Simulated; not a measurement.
## By hand: surface energy of the Cu(100) slab, the mean of its two faces

Consider the surface energy of the Cu(100) slab, the mean of its two faces. Reaction: 7 Cu (fcc) → cell A.

A: a slab of Cu (fcc, Fm-3m) cut along (100), 7 atoms, square cell of 2.57 Å (6.6 Å²), symmetry P4/mmm, 10.8 Å thick under 16 Å of vacuum, in-plane vectors held at the crystal's; planes from bottom to top: Cu × 7; all atoms within 0.5 Å of the crystal's sites, so no reconstruction; spin state with PBE: run without spin.

Method: PAW, neutral cells at 0 K with nuclei at rest, on structures from PBE. The program runs with its PAW set soft_1. Other levels take these structures. The lattices are those relaxed with PBE, so at other levels the solids can be strained, which adds to the spread. A dispersion term (D3(BJ), or D4 for r2SCAN) was computed beside these levels and is taken off wherever the name lacks it.

Total energies of the cells in eV, at zero smearing width. They compare only within one column; the weights balance every element.

```
cell             atoms  weight           PBE          RPBE
---------------  -----  ------  ------------  ------------
A: Cu(100) slab      7      +1  -46375.06506  -46411.57231
Cu (fcc)             1      −7   -6625.18377   -6630.37311
```

PBE: (-46375.06506) − 7 × (-6625.18377) = 1.2213 eV; dividing by 2 × 6.585 Å² and converting at 16.022 J/m² per eV/Å² gives 1.49 J/m².

RPBE: (-46411.57231) − 7 × (-6630.37311) = 1.0395 eV; dividing by 2 × 6.585 Å² and converting at 16.022 J/m² per eV/Å² gives 1.26 J/m².
